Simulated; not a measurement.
Data:

```
CELL_PARAMETERS angstrom
      4.67475     0.00000     0.00000
     -2.33738     4.04845     0.00000
      0.00000     0.00000     7.66569
ATOMIC_POSITIONS crystal
  Cd 0.66667 0.33333 0.99988
  Cd 0.33333 0.66667 0.49988
  Te 0.66667 0.33333 0.62532
  Te 0.33333 0.66667 0.12532
```

No spin polarisation.

Method: PBE, PAW, cutoff 420 eV, no spin-orbit coupling, earlier PAW set. k-mesh 8×8×5 (Γ-centred); smearing 0.05 eV (Fermi–Dirac).

Task: Predict the band gap and valence-band top at Γ.

Result: 
* **Band gap**: 0.61 eV
* **Valence-band top at Γ (three highest levels, from the VBM)**: 0.00, 0.00, -0.06 eV

Spin-orbit coupling, missing from the scalar runs, can matter with Te. Stability against distortions was not tested. The cell was made from CdSe by this change: Se → Te; the result is a model cell, its experimental status unchecked. This is not the structure that CdTe has at room temperature and ambient pressure.
